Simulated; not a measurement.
Base system: TeS2 in the CdI2 type structure (space group P-3m1, No. 164; a = 3.743 Å, c = 5.462 Å; a hypothetical phase, not in the database extracts checked; layered).

Calculations: unnamed code, PBEsol-D3(BJ), PAW, cutoff 420 eV, spin-orbit coupling left out.

Base values:

| Property | Result |
|---|---|
| Band gap | zero |
| Density | 4.80 g/cm³ |

It is then changed as follows: the layers are restacked (two layers a cell, second shifted by a/√3 one way, start P-3m1; a/√3 is a third of the long diagonal of a hexagonal layer's cell, and shifts in brackets are in units of the in-plane vectors) and relaxed.

Starting cell:

```xyz
6
Lattice="-1.8715 -3.2415 0.0000 -1.8715 3.2415 0.0000 0.0000 0.0000 -10.9235" Properties=species:S:1:pos:R:3 pbc="T T T"
S     -1.8715    -1.0805     0.0000
Te     0.0000     0.0000    -9.3651
S     -1.8715     1.0805    -7.8066
S      0.0000     0.0000    -5.4617
Te    -1.8715     1.0805    -3.9033
S     -1.8715    -1.0805    -2.3449
```

Question: How does this affect the band gap?

Answer: The band gap goes from zero to 0.28 eV.

Question: What does the calculation give for the density after the change?

Answer: The density decreases by 0.378 g/cm³, from 4.80 g/cm³ to 4.43 g/cm³.

With Te present, leaving out spin-orbit coupling can change the band edges. No phonon test of stability was made. All final runs are without spin polarisation. The zero or small gap of TeS2 can change with the level of theory.
